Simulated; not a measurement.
Start of a relaxation of germanene on germanene (facing Ge atop Ge, held by symmetry; germanene a predicted or substrate-bound sheet, here free):

```yaml
crystal:
  lattice:
    - [4.02076, 0.00000, 0.00000]
    - [-2.01038, 3.48208, 0.00000]
    - [0.00000, 0.00000, 22.71000]
  atoms:
    - { symbol: Ge, position: [0.33333, 0.66667, 0.39630] }
    - { symbol: Ge, position: [0.66667, 0.33333, 0.42624] }
    - { symbol: Ge, position: [0.66667, 0.33333, 0.57376] }
    - { symbol: Ge, position: [0.33333, 0.66667, 0.60370] }
```

These are PBE (plane waves to 420 eV, PAW) values and carry that method's errors. Spin–orbit coupling is left out. Its k-point mesh 12×12×1, Fermi–Dirac width 0.05 eV. A dipole correction is on.

No dispersion term is used. Held fixed: the whole cell; free forces relaxed under 0.012 eV/Å.

Question: What does it relax into, and how much energy is released?

Answer: The energy falls by 0.137 eV, and the end has space group P-6m2, which the start had and the run cannot lower; the largest move of an atom within the cell is 0.355 Å (Ge2).

```yaml
crystal:
  lattice:
    - [4.02076, 0.00000, 0.00000]
    - [-2.01038, 3.48208, 0.00000]
    - [0.00000, 0.00000, 22.71000]
  atoms:
    - { symbol: Ge, position: [0.33333, 0.66667, 0.40601] }
    - { symbol: Ge, position: [0.66667, 0.33333, 0.44187] }
    - { symbol: Ge, position: [0.66667, 0.33333, 0.55813] }
    - { symbol: Ge, position: [0.33333, 0.66667, 0.59399] }
```
